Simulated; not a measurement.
Start of a relaxation of (Hf,Ta)O(O,N) alloy cell Hf3TaNO7 (polar orthorhombic (Pca2_1) start), prepared with a machine-learned potential:

```yaml
crystal:
  lattice:
    - [-0.00643, 5.03777, 5.07751]
    - [0.00409, -5.04118, 5.08089]
    - [5.26783, -5.04497, 0.00048]
  atoms:
    - { symbol: Hf, position: [0.26731, 0.97638, 0.02366] }
    - { symbol: Hf, position: [0.77880, 0.46681, 0.03993] }
    - { symbol: Hf, position: [0.21508, 0.51847, 0.96844] }
    - { symbol: Ta, position: [0.70472, 0.02397, 0.96174] }
    - { symbol: Ta, position: [0.73413, 0.00698, 0.46393] }
    - { symbol: Hf, position: [0.23079, 0.49676, 0.46397] }
    - { symbol: Hf, position: [0.75309, 0.48899, 0.53120] }
    - { symbol: Hf, position: [0.25641, 0.99225, 0.53262] }
    - { symbol: O, position: [0.42626, 0.97238, 0.37040] }
    - { symbol: O, position: [0.90346, 0.47113, 0.36757] }
    - { symbol: O, position: [0.23443, 0.65777, 0.63745] }
    - { symbol: O, position: [0.71605, 0.15081, 0.62687] }
    - { symbol: O, position: [0.54420, 0.32768, 0.14339] }
    - { symbol: O, position: [0.02208, 0.85207, 0.12149] }
    - { symbol: O, position: [0.08491, 0.29547, 0.86362] }
    - { symbol: O, position: [0.60538, 0.79634, 0.87225] }
    - { symbol: O, position: [0.83263, 0.66284, 0.71321] }
    - { symbol: N, position: [0.35685, 0.13929, 0.74936] }
    - { symbol: O, position: [0.88961, 0.08457, 0.27616] }
    - { symbol: O, position: [0.39723, 0.60433, 0.26677] }
    - { symbol: O, position: [0.09277, 0.88796, 0.75698] }
    - { symbol: O, position: [0.63609, 0.36245, 0.78320] }
    - { symbol: O, position: [0.64218, 0.85791, 0.23672] }
    - { symbol: N, position: [0.12751, 0.35842, 0.22905] }
```

Level of theory: PBE (plane waves to 420 eV, PAW). Scalar-relativistic, without spin–orbit coupling; the runs are not spin-polarised. Its k-point mesh 4×4×4, Fermi–Dirac width 0.01 eV.

Held fixed: nothing of the cell; free forces relaxed under 0.03 eV/Å.

Task: What does it relax into, and how much energy is released?

Result: The energy falls by 0.069 eV, and the end has space group P1.

```yaml
crystal:
  lattice:
    - [0.00079, 5.04116, 5.09090]
    - [0.02536, -5.04682, 5.09655]
    - [5.31058, -5.05677, 0.01637]
  atoms:
    - { symbol: Hf, position: [0.26908, 0.97804, 0.02214] }
    - { symbol: Hf, position: [0.77698, 0.46459, 0.03881] }
    - { symbol: Hf, position: [0.21470, 0.51775, 0.96751] }
    - { symbol: Ta, position: [0.70643, 0.01549, 0.96744] }
    - { symbol: Ta, position: [0.73241, 0.00751, 0.46790] }
    - { symbol: Hf, position: [0.22890, 0.49049, 0.46557] }
    - { symbol: Hf, position: [0.75123, 0.48901, 0.53105] }
    - { symbol: Hf, position: [0.25301, 0.99590, 0.52957] }
    - { symbol: O, position: [0.42365, 0.97599, 0.36657] }
    - { symbol: O, position: [0.89917, 0.47795, 0.36191] }
    - { symbol: O, position: [0.24189, 0.65505, 0.63881] }
    - { symbol: O, position: [0.72015, 0.15242, 0.62493] }
    - { symbol: O, position: [0.54353, 0.32931, 0.14484] }
    - { symbol: O, position: [0.02008, 0.86694, 0.11856] }
    - { symbol: O, position: [0.08644, 0.29821, 0.85662] }
    - { symbol: O, position: [0.60694, 0.79802, 0.86781] }
    - { symbol: O, position: [0.82936, 0.66391, 0.70908] }
    - { symbol: N, position: [0.35275, 0.14271, 0.74157] }
    - { symbol: O, position: [0.89088, 0.08064, 0.28912] }
    - { symbol: O, position: [0.39789, 0.60122, 0.27316] }
    - { symbol: O, position: [0.09708, 0.88132, 0.76647] }
    - { symbol: O, position: [0.64746, 0.35035, 0.79574] }
    - { symbol: O, position: [0.63897, 0.85957, 0.23113] }
    - { symbol: N, position: [0.12304, 0.35962, 0.22371] }
```
